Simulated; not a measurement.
Band-edge transport in semiconductors and insulators: GaSe (R3m) under several functionals (unnamed code without spin-orbit coupling). The PBE cell:

```yaml
crystal:
  lattice:
    - [1.88635, 1.08908, 7.93187]
    - [-1.88635, 1.08908, 7.93187]
    - [0.00000, -2.17817, 7.93187]
  atoms:
    - { symbol: Ga, position: [0.94847, 0.94847, 0.94847] }
    - { symbol: Ga, position: [0.05116, 0.05116, 0.05116] }
    - { symbol: Se, position: [0.23244, 0.23244, 0.23244] }
    - { symbol: Se, position: [0.43394, 0.43394, 0.43394] }
```

```json
[
 {"Functional": "PBE", "cell relaxed with": "PBE+d3bj", "volume (Å³/atom)": "24.44", "band gap": "0.80 eV", "electron conductivity mass": "0.119 mₑ", "hole conductivity mass": "0.29 mₑ", "Seebeck coefficient, n-type 1e19 cm⁻³": "-89 μV/K"},
 {"Functional": "PBEsol", "cell relaxed with": "PBEsol+d3bj", "volume (Å³/atom)": "22.93", "band gap": "0.77 eV", "electron conductivity mass": "0.29 mₑ", "hole conductivity mass": "0.26 mₑ", "Seebeck coefficient, n-type 1e19 cm⁻³": "-287 μV/K"}
]
```

For the band gap, PBE gives 0.80 eV and PBEsol 0.77 eV: PBE lies 4 % above.

Masses are for dilute carriers at 300 K, harmonic means over directions unless an axis is named. Seebeck coefficients are for the stated density at 300 K, with one relaxation time for all states and whether or not that doping can be reached. Spin-orbit coupling is left out; its effect on the hole values was not tested here.

Computed structure with no diffraction record at hand here (it may be known, metastable or hypothetical): GaSe (R3m). PBEsol with a dispersion correction tends to overbind, so the cell can be several per cent short, in bad cases over ten, which usually narrows a gap: GaSe (R3m).
